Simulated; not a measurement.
The reference is GaP in the zinc blende structure (space group F-43m, No. 216; a = 5.506 Å). Axes: x, y, z lie along the cube axes.

Perturbation: the cell is stretched by 1.50 % along z with no lateral relaxation; the atoms relax in the strained cell.

Level of theory: DFT with PBE, PAW potentials and a 420 eV plane-wave cutoff, scalar-relativistic without spin-orbit coupling.

**Question.** Give the band edges at the high-symmetry points of the new zone, measured from its valence-band maximum.

**Answer.** 
```json
[
 {"point": "Γ", "valence edge (eV)": "0.00", "conduction edge (eV)": "1.43"},
 {"point": "X", "valence edge (eV)": "-2.58", "conduction edge (eV)": "1.69"},
 {"point": "P", "valence edge (eV)": "-3.23", "conduction edge (eV)": "4.54"},
 {"point": "N", "valence edge (eV)": "-1.02", "conduction edge (eV)": "1.51"},
 {"point": "M", "valence edge (eV)": "-2.49", "conduction edge (eV)": "1.79"},
 {"point": "S", "valence edge (eV)": "-2.06", "conduction edge (eV)": "2.31"},
 {"point": "S₀", "valence edge (eV)": "-2.06", "conduction edge (eV)": "2.31"},
 {"point": "R", "valence edge (eV)": "-3.24", "conduction edge (eV)": "4.65"},
 {"point": "G", "valence edge (eV)": "-3.24", "conduction edge (eV)": "4.65"}
]
```

The gap is 1.43 eV, direct at Γ.

Stability against distortions was not tested. The real GaP has an indirect gap at ambient pressure; PBE orders its close-lying valleys differently. Labels are those of the standard path for the cell's own space group.
